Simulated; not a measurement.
This concerns the energy of the reaction as written. Reaction: 1/4 cell B + 3/8 F2 (gas) → cell A. A negative value means that the right-hand side lies lower.

Cell A: a slab of Co (hcp, P6₃/mmc) cut along (0001), 9 atoms, hexagonal cell of 2.49 Å (5.4 Å²), symmetry P3m1 within 0.02 Å, 15.5 Å thick under 16 Å of vacuum, in-plane vectors held at the crystal's; planes from bottom to top: Co × 8 | F, its two faces unlike (dipole correction applied); added, foreign or displaced atoms, above the top plane: F bound to 3 Co at 1.99 Å; spin state with PBE: parallel moments, net moment 13.7 μB a cell, k-point mesh 21×21×1.
```xyz
9
Lattice="2.4933 0.0000 0.0000 1.2467 2.1593 0.0000 0.0000 0.0000 31.1151" Properties=species:S:1:pos:R:3 pbc="T T T"
Co     2.4933     1.4395     7.9753
Co     0.0000     0.0000     9.9343
Co     2.4933     1.4395    11.9789
Co     0.0000     0.0000    13.9851
Co     2.4933     1.4395    16.0062
Co     0.0000     0.0000    18.0234
Co     2.4933     1.4395    20.0294
Co     0.0000     0.0000    22.0979
F      1.2467     0.7198    23.4759
```

Cell B: a slab of Co (hcp, P6₃/mmc) cut along (0001), 33 atoms, hexagonal cell of 4.99 Å (21.5 Å²), symmetry P3m1 within 0.02 Å, 15.6 Å thick under 16 Å of vacuum, in-plane vectors held at the crystal's; planes from bottom to top: Co4 × 8 | F, its two faces unlike (dipole correction applied); added, foreign or displaced atoms, above the top plane: F bound to 3 Co at 2.07 Å; spin state with PBE: parallel moments, net moment 52.6 μB a cell, k-point mesh 8×8×1.
```
CELL_PARAMETERS angstrom
      4.98667     0.00000     0.00000
      2.49334     4.31858     0.00000
      0.00000     0.00000    31.11505
ATOMIC_POSITIONS crystal
  Co 0.83333 0.33334 0.25747
  Co 0.33334 0.33334 0.25747
  Co 0.83333 0.83333 0.25746
  Co 0.33334 0.83333 0.25747
  Co 0.99998 0.99998 0.32045
  Co 0.50004 0.99998 0.32045
  Co 0.99998 0.50004 0.32045
  Co 0.50000 0.50000 0.32045
  Co 0.83333 0.33334 0.38617
  Co 0.33334 0.33334 0.38617
  Co 0.83333 0.83333 0.38618
  Co 0.33334 0.83333 0.38617
  Co 0.00000 0.00000 0.45060
  Co 0.50000 0.00000 0.45060
  Co 0.00000 0.50000 0.45060
  Co 0.50000 0.50000 0.45061
  Co 0.83335 0.33333 0.51576
  Co 0.33333 0.33333 0.51576
  Co 0.83333 0.83333 0.51583
  Co 0.33333 0.83335 0.51576
  Co 0.99975 0.99975 0.58030
  Co 0.50051 0.99975 0.58030
  Co 0.99975 0.50051 0.58030
  Co 0.50000 0.50000 0.58026
  Co 0.83509 0.33246 0.64574
  Co 0.33246 0.33246 0.64574
  Co 0.83333 0.83333 0.64562
  Co 0.33246 0.83509 0.64574
  Co 0.99731 0.99731 0.71001
  Co 0.50539 0.99731 0.71001
  Co 0.99731 0.50539 0.71001
  Co 0.50000 0.50000 0.70663
  F  0.16667 0.16667 0.75726
```

Reference: an isolated F2 molecule (singlet) in a box of 11 × 11 × 13 Å.

All numbers come from an electronic-structure code, plane waves with PAW, the program's default PAW set, cutoff 420 eV. The structures are at rest with PBE, within the held lattices. Neutral cells; Fermi-Dirac smearing of at most 0.10 eV in the solids, energies taken to zero width. Larger cells are relaxed from a start prepared with the learned potential CHGNet, on a coarser mesh till forces fall under 0.03 eV/Å, which some starts already meet. A dispersion term (D3(BJ), or D4 for r2SCAN) was computed beside these levels and is taken off wherever the name lacks it. Space groups of crystals are read within 0.01 Å. Static lattices, no vibrational contributions. The structures are the rest points that the relaxations reached, not proven lowest. The d electrons get no Hubbard U. Spin states are those reached from the starting moments, not proven ground states. Values are for these cell sizes. The cells' k-point meshes differ in density, so the last digit is unsettled. Cell A has symmetry P3m1 within 0.02 Å and got no random move, so less symmetric positions, which may lie lower, weren't tried. Cell B has symmetry P3m1 within 0.02 Å and got no random move, so less symmetric positions, which may lie lower, weren't tried.

What value does PBE give?

-1.73 eV, for 1/4 cell B + 3/8 F2 (gas) → cell A.
